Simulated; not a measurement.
# C: band gap against strain

C (diamond, Fd-3m, 5.695 Å³/atom at rest) under an equal strain ε in the (001) plane with the normal axis free, as in a coherent film. PBE in a plane-wave DFT program (PAW, default set), 420 eV, 16×16×16 Γ-centred mesh, Fermi-Dirac smearing 0.05 eV; ions are relaxed within the symmetry of each cell. Gaps are the smallest over the k-mesh and a band path, without spin-orbit coupling; in all rows the valence edge lies at Γ and the conduction edge at about 1.3 Å⁻¹ from Γ.

Here s stands for strain and Eg for gap.

```
strain (%)  gap (eV)
----------  --------
0.00            4.13
0.50            3.95
1.00            3.78
1.50            3.61
3.00               ?
```

Task: Fit Eg against s with a straight line, and predict the withheld value at s = 3.00.

Result: Means: s 0.75000, Eg 3.867. About the means, the sum of products is -0.43250 and the sum of squares of s is 1.2500; the slope is their ratio. Least squares gives Eg = 4.127 - 0.3460·s. Residuals (row less fit): 0.003, -0.004, -0.001, 0.002; standard error 0.004 (degrees of freedom: 2). Over these rows the gap moves by -35 ± 0.3 eV per unit strain. At the withheld row, Eg = 4.127 - 0.3460 × 3.0 = 3.089 eV. The calculation gives 3.13 eV, 0.041 eV above the prediction (4.1 % of the range of Eg in the table). The row lies outside the fitted rows, so this is an extrapolation. The fitted rows scatter only by rounding.

One order more, fitted to all 7 runs of the series, follows each within 0.01, so the miss is the next term of a smooth law. Rows are the converged runs of the series near zero and its far end; series whose fitted rows scatter by over a few per cent of the range, as at a crossing or softening among them, aren't shown in this form. Most that stay on the fit to the last digits aren't either.
